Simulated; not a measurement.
Start from Hf in the hcp (Mg type) structure (space group P6_3/mmc, No. 194; a = 3.1591 Å, c = 4.9999 Å).

All numbers come from PBEsol (plane waves to 420 eV, PAW, scalar-relativistic without spin-orbit coupling).

One change was made to it. Results:

| quantity | base | after |
|---|---|---|
| shortest interatomic distance | 3.095 Å | 2.841 Å |
| c/a ratio | 1.583 | 1.582 |

Q: Name the change that was made.
(A) Hf → Sm
(B) Hf → Ta
(C) Hf → Ti

A: C, Hf → Ti. For comparison, the shortest interatomic distance in the other runs: Hf → Sm gives 3.656 Å; Hf → Ta gives 2.866 Å.

Sm was run ferromagnetic; other magnetic orders were not ruled out. Its f-shell occupation is the one the SCF found; it was not checked against other f-shell states. Hcp is the ordinary phase of Ti, but not of Sm (rhombohedral) or Ta (bcc); each was relaxed in the symmetry of its start and not tested for stability. No spin polarisation where no moments were seeded.

The program is an electronic-structure code.
